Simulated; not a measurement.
MoS2: biaxial strain −1.86 %, plane normal [001], relaxed out of plane

The parent structure is MoS$_{2}$ in the 3R-MoS2 type structure (space group R3m, No. 160; layered, stacked along the Cartesian z axis).

```yaml
crystal:
  lattice:
    - [1.58770, 0.91666, 6.19535]
    - [-1.58770, 0.91666, 6.19535]
    - [0.00000, -1.83332, 6.19535]
  atoms:
    - { symbol: Mo, position: [0.00000, 0.00000, 0.00000] }
    - { symbol: S, position: [0.75029, 0.75029, 0.75029] }
    - { symbol: S, position: [0.58300, 0.58300, 0.58300] }
```

Cartesian axes are those of the cell as printed.

Now apply this change: compressive biaxial strain of 1.86 % in the plane normal to [001], as in epitaxy on a mismatched substrate; the out-of-plane cell vector and the atoms relax.

All numbers come from r2SCAN+rVV10 (PAW, scalar-relativistic without spin-orbit coupling), earlier PAW set. Settings: 12×12×12 k-points, 0.05 eV Fermi–Dirac smearing.

| quantity | base | changed | shift |
|---|---|---|---|
| volume per atom | 18.03 Å³ | 17.56 Å³ | -0.47 Å³ |
| space group | R3m (No. 160) | R3m (No. 160) | – |
| shortest interatomic distance | 2.403 Å | 2.391 Å | -0.0130 Å |
| energy relative to the base (free energy F) | 0 meV/atom | +12 meV/atom | +12 meV/atom |
| pressure (mean of the normal stresses, compression positive) | 0.0 kbar | 37.9 kbar | +37.9 kbar |
| band gap | 1.02 eV | 1.13 eV | +0.101 eV |
| gap character | indirect, T → k = (0.167, -1/2, -0.167) in the run's primitive reciprocal basis | indirect, T → Γ–S₀ (56 % along) | – |
| width of the top valence band | 1.81 eV | 1.74 eV | -0.07 eV |
| hole mass | 0.85 mₑ along k, 0.69 mₑ across (at T) | 0.74 mₑ along k, 0.90 mₑ across (at T) | – |
| out-of-plane strain | – | +1.12 % | – |
| ratio −ε⊥/ε∥ | – | 0.60 | – |
| mean in-plane stress (compression positive) | – | +5.7 GPa | – |

Effective masses come from finite differences of ±0.01 Å⁻¹. Along k means along the line from Γ to the band edge. No phonon test of stability was made.
